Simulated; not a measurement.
Consider interstitial Cu in Al2ZnSe4 (I-4), charge state +1. All values below come from PBE, PAW (plane waves to 420 eV).

Settings: 56 host sites, the relaxed PBE lattice, the Γ point alone, smearing 0.01 eV, spin-restricted, no image-charge correction. Energies are static. The charge state is imposed; whether it is stable for some Fermi level was not computed. Sites that were not tried may lie lower.

Barriers: single points on a 2×2×2 k-point mesh shifted by half a step at the bands' geometries (they differ from the bands' own by up to 0.05 eV, and are uncertain by about as much).

Relaxed starting cell (atoms counted from 1):

```yaml
crystal:
  lattice:
    - [11.25226, 0.00000, 0.00000]
    - [0.00000, 11.25226, 0.00000]
    - [0.00000, 0.00000, 10.98356]
  atoms:
    - { symbol: Al, position: [0.25188, 0.99857, 0.24636] }
    - { symbol: Al, position: [0.25202, 0.50229, 0.25353] }
    - { symbol: Al, position: [0.74821, 0.99873, 0.25353] }
    - { symbol: Al, position: [0.74824, 0.50242, 0.24636] }
    - { symbol: Al, position: [0.25201, 0.24710, 0.99713] }
    - { symbol: Al, position: [0.25077, 0.74999, 0.99957] }
    - { symbol: Al, position: [0.74816, 0.25394, 0.99710] }
    - { symbol: Al, position: [0.74942, 0.75104, 0.99955] }
    - { symbol: Zn, position: [0.00447, 0.99520, 0.99514] }
    - { symbol: Zn, position: [0.99569, 0.50589, 0.99510] }
    - { symbol: Zn, position: [0.50045, 0.00019, 0.99951] }
    - { symbol: Zn, position: [0.49972, 0.50083, 0.99948] }
    - { symbol: Se, position: [0.37589, 0.13208, 0.13173] }
    - { symbol: Se, position: [0.37515, 0.63081, 0.13162] }
    - { symbol: Se, position: [0.87251, 0.12606, 0.12524] }
    - { symbol: Se, position: [0.87566, 0.63306, 0.13184] }
    - { symbol: Se, position: [0.38271, 0.37490, 0.36805] }
    - { symbol: Se, position: [0.38040, 0.87543, 0.36824] }
    - { symbol: Se, position: [0.87555, 0.37811, 0.37467] }
    - { symbol: Se, position: [0.88169, 0.87472, 0.36814] }
    - { symbol: Se, position: [0.12766, 0.37506, 0.12521] }
    - { symbol: Se, position: [0.12447, 0.86792, 0.13184] }
    - { symbol: Se, position: [0.62423, 0.36893, 0.13172] }
    - { symbol: Se, position: [0.62508, 0.87022, 0.13163] }
    - { symbol: Se, position: [0.12459, 0.12295, 0.37465] }
    - { symbol: Se, position: [0.11854, 0.62631, 0.36812] }
    - { symbol: Se, position: [0.61748, 0.12611, 0.36801] }
    - { symbol: Se, position: [0.61975, 0.62558, 0.36828] }
    - { symbol: Al, position: [0.00009, 0.25057, 0.74994] }
    - { symbol: Al, position: [0.00009, 0.75055, 0.74930] }
    - { symbol: Al, position: [0.50007, 0.25050, 0.75062] }
    - { symbol: Al, position: [0.50010, 0.75054, 0.74997] }
    - { symbol: Al, position: [0.99671, 0.99860, 0.50279] }
    - { symbol: Al, position: [0.00349, 0.50247, 0.50275] }
    - { symbol: Al, position: [0.49957, 0.99981, 0.50029] }
    - { symbol: Al, position: [0.50060, 0.50120, 0.50034] }
    - { symbol: Zn, position: [0.25545, 0.25488, 0.50474] }
    - { symbol: Zn, position: [0.25041, 0.75086, 0.50040] }
    - { symbol: Zn, position: [0.74476, 0.24609, 0.50475] }
    - { symbol: Zn, position: [0.74978, 0.75020, 0.50038] }
    - { symbol: Se, position: [0.12634, 0.38188, 0.63327] }
    - { symbol: Se, position: [0.12533, 0.88193, 0.63152] }
    - { symbol: Se, position: [0.62496, 0.38219, 0.63284] }
    - { symbol: Se, position: [0.62534, 0.88136, 0.63125] }
    - { symbol: Se, position: [0.13139, 0.12431, 0.86660] }
    - { symbol: Se, position: [0.13183, 0.62564, 0.86705] }
    - { symbol: Se, position: [0.63152, 0.12531, 0.86839] }
    - { symbol: Se, position: [0.63092, 0.62525, 0.86863] }
    - { symbol: Se, position: [0.37521, 0.11876, 0.63281] }
    - { symbol: Se, position: [0.37485, 0.61969, 0.63127] }
    - { symbol: Se, position: [0.87387, 0.11919, 0.63331] }
    - { symbol: Se, position: [0.87490, 0.61914, 0.63149] }
    - { symbol: Se, position: [0.36864, 0.37571, 0.86837] }
    - { symbol: Se, position: [0.36927, 0.87579, 0.86864] }
    - { symbol: Se, position: [0.86874, 0.37679, 0.86657] }
    - { symbol: Se, position: [0.86836, 0.87543, 0.86707] }
    - { symbol: Cu, position: [0.00010, 0.25059, 0.24994] }
```
Cell charge +1.

End state 1 differs by these moves (Å; atoms that move under 0.08 Å are left out):

```
atom  element     Δx     Δy     Δz
----  -------  -----  -----  -----
5          Al   0.08   0.05   0.04
7          Al  -0.08  -0.05   0.03
9          Zn  -0.08  -0.05   0.07
10         Zn   0.08   0.04   0.08
19         Se   0.08  -0.04  -0.09
21         Se   0.05  -0.04   0.07
25         Se  -0.08   0.04  -0.09
29         Al  -0.01   0.00  -0.10
37         Zn  -0.06  -0.05  -0.07
39         Zn   0.06   0.05  -0.07
57         Cu   0.01   0.05  -2.90
```

**Question.** Give the forward and backward barriers to end state 1 at the level PBE, PAW.

**Answer.** forward 1.02 eV, backward 0.18 eV; at the saddle point atom 57 has neighbours Al at 2.67; Se at 2.37, Se at 2.40, Se at 2.43; Zn at 2.63 Å. The program found a first-order saddle point.
